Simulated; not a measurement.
Take GaP in the zinc blende structure (space group F-43m, No. 216; a = 5.506 Å) as the base.

One thing is altered: a hydrostatic pressure of 2.1 GPa.

Levels (PAW): PBE (420 eV, no spin-orbit coupling); r2SCAN (500 eV, no spin-orbit coupling).

The geometry is relaxed with PBE.

PBE hole mass: 0.11, 0.38, 0.38 mₑ (at Γ)
PBE width of the top valence band: 3.40 eV
PBE smallest direct gap: 1.79 eV
PBE band gap: 1.60 eV

### Question
How does going to r2SCAN change the hole mass, width of the top valence band, smallest direct gap and band gap?

### Answer
The hole mass (degenerate bands, along [100]) becomes 0.12, 0.37, 0.37 mₑ (at Γ) (PBE: 0.11, 0.38, 0.38 mₑ (at Γ)); the width of the top valence band rises by 0.12 eV to 3.52 eV; the smallest direct gap goes up by 0.53 eV (1.79 eV → 2.32 eV); the band gap grows by 0.25 eV, from 1.60 eV to 1.85 eV.

Single points use the geometry relaxed with PBE. Their cutoffs differ, which shifts pressures a little. Load acts through the strain it causes; cell and atoms are relaxed under it. Masses are band curvatures over ±0.01 Å⁻¹ around the edge. Stability against distortions was not tested. GaP turns to a denser phase only at pressures far above 2.1 GPa. The real GaP has an indirect gap at ambient pressure; PBE, at its own relaxed cell, makes it direct there and indirect at 2.1 GPa.
